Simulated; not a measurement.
Consider a hypothetical 32-atom cell of (Ti,Al)C started in the rock salt structure, site fractions Ti 0.250, Al 0.750, short-range order -0.06 in the first shell of the mixed sites (0 is random, a negative value favours unlike neighbours), space group Fmm2 at the end, an ordered arrangement that its symmetry holds. Its start:

```xyz
32
Lattice="4.3238 -4.3258 -4.3238 4.3247 4.3258 4.3247 4.3247 -4.3258 4.3247" Properties=species:S:1:pos:R:3 pbc="T T T"
Al     6.4982    -6.4887    -0.0053
Al     4.3301    -2.1629    -2.1734
Al     4.3207    -4.3258     0.0040
Ti     6.4630    -2.1629    -0.0362
Ti     6.4620    -4.3530     2.1875
Ti     8.6856    -2.1629     2.1864
Al     2.1625    -2.1629     0.0137
Al     4.3207     0.0000     0.0040
Al     4.3338    -2.1629     2.1654
Ti     6.4620     0.0273     2.1875
Al     6.4841    -2.1629     4.3156
Al    -0.0111    -0.0015     0.0111
Al     2.1677     0.0000     2.1571
Al     4.3110     2.1629     2.1622
Al     4.3136     0.0015     4.3358
Al     6.4924     0.0000     6.4818
C      8.6370    -4.3099     2.1644
C      6.4850    -0.0159     0.0124
C      6.5005    -2.1629     2.1489
C      4.3123    -4.3416    -2.1603
C      8.6518    -2.1629     4.3031
C      6.4850    -4.3099     0.0124
C      4.3499    -0.0003     2.1604
C      2.1610    -2.1629    -2.1610
C      6.4891    -0.0003     4.2995
C      4.3463    -2.1629    -0.0023
C      4.3499    -4.3255     2.1604
C      2.1649     2.1629     2.1790
C      4.3122     2.1629     4.3373
C      2.1643     0.0003    -0.0252
C      2.1457    -2.1629     2.1598
C      4.3280    -2.1629     4.3215
```

Level of theory: PBE (plane waves to 420 eV, PAW). Scalar-relativistic, without spin–orbit coupling; the runs are not spin-polarised. Its k-point mesh 5×5×5, Fermi–Dirac width 0.05 eV.

Q: Predict the alloy's volume and bond lengths.

A: 
| Quantity | Value |
|---|---|
| volume per atom | 9.91 Å³ |
| Al–C bonds | 2.151 Å on average, from 2.134 to 2.174 (72) |
| C–Ti bonds | 2.140 Å on average, from 2.121 to 2.180 (24) |
